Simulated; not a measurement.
Consider a 24-atom cell of (Ti,Zr)O2 started in the rutile structure, site fractions Ti 0.500, Zr 0.500, short-range order 0.00 among the nearest mixed sites of the first mixed sublattice (0 is random, a negative value favours unlike neighbours), space group Pmm2 at the end, an ordered arrangement that its symmetry holds. Its start:

```yaml
crystal:
  lattice:
    - [4.79693, 4.79693, 0.00000]
    - [-4.79071, 4.79071, 0.00000]
    - [0.00000, 0.00000, 6.25752]
  atoms:
    - { symbol: Zr, position: [0.00000, 0.00000, 0.99659] }
    - { symbol: Ti, position: [0.00000, 0.00000, 0.48910] }
    - { symbol: Zr, position: [0.50000, 0.50000, 0.00581] }
    - { symbol: Zr, position: [0.50000, 0.50000, 0.49908] }
    - { symbol: Ti, position: [0.50000, 0.00000, 0.24790] }
    - { symbol: Zr, position: [0.50000, 0.00000, 0.74241] }
    - { symbol: Ti, position: [0.00000, 0.50000, 0.25388] }
    - { symbol: Ti, position: [0.00000, 0.50000, 0.74516] }
    - { symbol: O, position: [0.30884, 0.00000, 0.01462] }
    - { symbol: O, position: [0.29701, 0.00000, 0.48582] }
    - { symbol: O, position: [0.81652, 0.50000, 0.00134] }
    - { symbol: O, position: [0.81434, 0.50000, 0.50090] }
    - { symbol: O, position: [0.50000, 0.29036, 0.25239] }
    - { symbol: O, position: [0.50000, 0.30312, 0.75265] }
    - { symbol: O, position: [0.00000, 0.79783, 0.26548] }
    - { symbol: O, position: [0.00000, 0.79927, 0.73683] }
    - { symbol: O, position: [0.50000, 0.70964, 0.25239] }
    - { symbol: O, position: [0.50000, 0.69688, 0.75265] }
    - { symbol: O, position: [0.00000, 0.20217, 0.26548] }
    - { symbol: O, position: [0.00000, 0.20073, 0.73683] }
    - { symbol: O, position: [0.69116, 0.00000, 0.01462] }
    - { symbol: O, position: [0.70299, 0.00000, 0.48582] }
    - { symbol: O, position: [0.18348, 0.50000, 0.00134] }
    - { symbol: O, position: [0.18566, 0.50000, 0.50090] }
```

All values below come from PBE (plane waves to 420 eV, PAW). Scalar-relativistic, without spin–orbit coupling; the runs are not spin-polarised; PBE gaps are too small against experiment. Its k-point mesh 4×4×4, Fermi–Dirac width 0.01 eV.

Task: Predict the alloy's volume, bond lengths and gap.

Result: 
```
Item                                                                                                                                                                                                                                 Value
--------------------------------------------------------  --------------------------------------------------------------------------------------------------------------------------------------------------------------------------------
volume per atom                                                                                                                                                                                                                   11.95 Å³
O–Zr bonds (within 1.22 times the sum of covalent radii)                                                                                                                                      2.097 Å on average, from 2.051 to 2.169 (24)
O–Ti bonds (within 1.22 times the sum of covalent radii)                                                                                                                                      2.014 Å on average, from 1.839 to 2.228 (24)
check of the structure type                               not passed: over a tenth of the atoms count other neighbours than the ideal type within 1.2 times their shortest bond (scaled by covalent radii), so no mixing enthalpy is given
PBE gap over the mesh and listed points off it                                                                                                                                                                                     2.23 eV
```
